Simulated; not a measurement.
**GaN: alloy series**

Consider GaN in the zinc blende structure (space group F-43m, No. 216).

```
CELL_PARAMETERS angstrom
      0.00000     2.24896     2.24896
      2.24896     0.00000     2.24896
      2.24896     2.24896     0.00000
ATOMIC_POSITIONS crystal
  N  0.75000 0.75000 0.75000
  Ga 0.00000 0.00000 0.00000
```

The other end (x = 1) is AlN in the zinc blende structure (space group F-43m, No. 216): 10.43 Å³/atom, gap 3.94 eV; this end may not be an ambient phase.

Al replaces a fraction x of Ga; each row is one arrangement (x, atoms in the cell, starting space group or random), fully relaxed.

Level of theory: r2SCAN (PAW, spin-orbit coupling left out).

Notes on the quantities. deviation of the volume from the linear: Vegard-type) interpolation.

| variant | deviation of the volume from the linear | mixing energy |
|---|---|---|
| x(Al) = 0.25, 8 atoms, P-43m | -0.1 % | +1 meV/atom |
| x(Al) = 0.25, 8 atoms, Pmm2 | -0.1 % | +1 meV/atom |
| x(Al) = 0.25, 8 atoms, Cm | -0.1 % | +1 meV/atom |
| x(Al) = 0.333, 6 atoms, Imm2 | -0.1 % | 0 meV/atom |
| x(Al) = 0.5, 8 atoms, P-4m2 | -0.1 % | +2 meV/atom |
| x(Al) = 0.5, 8 atoms, Pmn2_1 | -0.1 % | +1 meV/atom |
| x(Al) = 0.5, 8 atoms, R3m | 0.0 % | +6 meV/atom |
| x(Al) = 0.75, 8 atoms, P-4m2 | -0.1 % | +1 meV/atom |
| x(Al) = 0.75, 8 atoms, I-42m | -0.1 % | -1 meV/atom |

These are small ordered cells, not random alloys; other orderings at the same x differ. Whether these cells are dynamically stable was not tested. This is not the structure that GaN has at room temperature and ambient pressure. This is not the structure that AlN has at room temperature and ambient pressure.
